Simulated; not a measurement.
## (Mo,Ru): MoRu

A 16-atom cell of (Mo,Ru) started in the body-centred cubic structure, site fractions Mo 0.500, Ru 0.500, short-range order -0.50 among the nearest mixed sites of the first mixed sublattice (0 is random, a negative value favours unlike neighbours), space group P2_1/m at the end, an ordered arrangement that its symmetry holds, its cell sheared by up to 3° against the end member's.

Computed with PBE (plane waves to 420 eV, PAW). Spin–orbit coupling is left out; the runs are not spin-polarised. Its k-point mesh 5×6×5, Fermi–Dirac width 0.05 eV.

- volume per atom = 14.85 Å³
- Mo–Ru bonds (within 1.22 times the sum of covalent radii) = 2.747 Å on average, from 2.644 to 2.897 (64)
- Mo–Mo bonds (within 1.22 times the sum of covalent radii) = 2.821 Å on average, from 2.758 to 2.885 (16)
- Ru–Ru bonds (within 1.22 times the sum of covalent radii) = 2.775 Å on average, from 2.753 to 2.798 (16)
- check of the structure type = not passed: over a tenth of the atoms count other neighbours than the ideal type within 1.2 times their shortest bond (scaled by covalent radii), so no mixing enthalpy is given

```
CELL_PARAMETERS angstrom
      1.37507    -4.24911    -4.85102
      5.10100     1.49121     5.10100
     -4.85102    -4.24911     1.37507
ATOMIC_POSITIONS crystal
  Mo 0.89395 0.29970 0.89395
  Mo 0.91855 0.07530 0.41855
  Mo 0.41855 0.07530 0.91855
  Ru 0.51136 0.05933 0.51136
  Mo 0.78149 0.57459 0.78149
  Ru 0.80114 0.31567 0.30114
  Ru 0.30114 0.31567 0.80114
  Mo 0.39395 0.29970 0.39395
  Ru 0.63942 0.81529 0.63942
  Ru 0.67308 0.55971 0.17308
  Ru 0.01136 0.05933 0.01136
  Ru 0.17308 0.55971 0.67308
  Mo 0.28149 0.57459 0.28149
  Mo 0.53101 0.80041 0.03101
  Mo 0.03101 0.80041 0.53101
  Ru 0.13942 0.81529 0.13942
```
